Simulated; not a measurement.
# Several settings converged on HgPPt₅ (P4/mmm, 7 atoms in the cell)

```
HgPPt5
1.0
    3.95873     0.00000     0.00000
    0.00000     3.95873     0.00000
    0.00000     0.00000     7.24589
Hg P Pt
1 1 5
Direct
  0.50000   0.50000   0.00000
  0.00000   0.00000   0.50000
  0.00000   0.50000   0.30307
  0.00000   0.50000   0.69693
  0.50000   0.00000   0.30307
  0.50000   0.00000   0.69693
  0.00000   0.00000   0.00000
```

Base method: LDA (PW92), default PAW files made with PBE (plane waves).

Base settings: basis.ecutwfc = 420 eV; kpoints.mp_grid.grid = 8 8 5; hamiltonian.xc = lda; hamiltonian.pseudopotentials = {kind: paw} (the program's default PAW files); scf.occupations.method = gaussian; scf.occupations.width = 0.1 eV.

Core times come from one kind of shared machine, to one figure; runs under 30 s give none.

**Zone-centre phonons against the cutoff**

In this ladder: phonons.method = dfpt.

The mesh stays at the base's, so the ladder's end is converged at best in this setting alone.

Frequencies are those of the unrelaxed cell, without the LO-TO term of polar crystals.

Only quantities that move along the ladder and can be compared are tabulated.

| basis.ecutwfc | highest zone-centre frequency (cm⁻¹) | lowest optical frequency (cm⁻¹) | core time / last (rough) |
|---|---|---|---|
| 210 eV | 236.2 | -20.5 | 0.4 |
| 295 eV | 295.1 | 43.1 | 0.5 |
| 355 eV | 295.0 | 43.6 | 0.8 |
| 420 eV | 294.4 | 43.5 | 1 |

Coarsest basis.ecutwfc that holds the highest zone-centre frequency within 10 cm⁻¹ of the last step, with all finer ones: 295 eV; the step before is off by 58 cm⁻¹.

Coarsest basis.ecutwfc that holds the lowest optical frequency within 1 cm⁻¹ of the last step, with all finer ones: 295 eV; the step before is off by 64 cm⁻¹.

**Zone-centre phonons against the mesh**

In this ladder: phonons.method = dfpt.

Frequencies are those of the unrelaxed cell, without the LO-TO term of polar crystals.

Only quantities that move along the ladder and can be compared are tabulated.

```tsv
kpoints.mp_grid.grid	highest zone-centre frequency (cm⁻¹)	lowest optical frequency (cm⁻¹)	core time / last (rough)
2 2 2	323.8	50.9	0.1
4 4 2	298.1	43.2	0.3
5 5 3	323.4	38.3	0.3
7 7 4	295.1	39.4	1
```

The finer 8 8 5 mesh of the cutoff ladder gives 294.4 cm⁻¹ for the highest frequency, close to the 295.1 at 7 7 4. The lowest optical frequency still moves there: 43.5 cm⁻¹, against 39.4 at 7 7 4.

Coarsest kpoints.mp_grid.grid that holds the highest zone-centre frequency within 10 cm⁻¹: not settled: the last two steps still differ by 28 cm⁻¹, over half the tolerance, so the ladder does not show it.

**The force threshold of a relaxation**

On HgPPt5 (P4mm, 7 atoms in the cell): one atom moved by 0.15 angstrom.

In this ladder: relax = atoms.

The mesh stays at the base's, so the ladder's end is converged at best in this setting alone.

Only quantities that move along the ladder and can be compared are tabulated.

```csv
relax.f_tol,largest force left (eV/Å),relaxation steps,core time / last (rough)
0.2 eV/Å,0.0377,4,0.5
0.05 eV/Å,0.0030,5,0.7
0.02 eV/Å,0.0058,5,0.7
0.005 eV/Å,0.0000,6,0.8
0.001 eV/Å,0.0001,7,1
```

The threshold is only an upper bound on the force left: the last step can land well below it, so the force left need not fall evenly as the threshold is tightened.

On the base run: the starting cell comes from a database of computed structures (which also holds hypothetical and non-ambient phases and stackings), without a prior relaxation at this level. Its lattice was rescaled by up to half a per cent. Spin polarisation is off; with an odd number of electrons in the cell that forces a metal, and a magnetic state may lie lower. In the base run, with a pressure of about -12 GPa the cell is away from its equilibrium volume at this level.

Keys are those of the program.
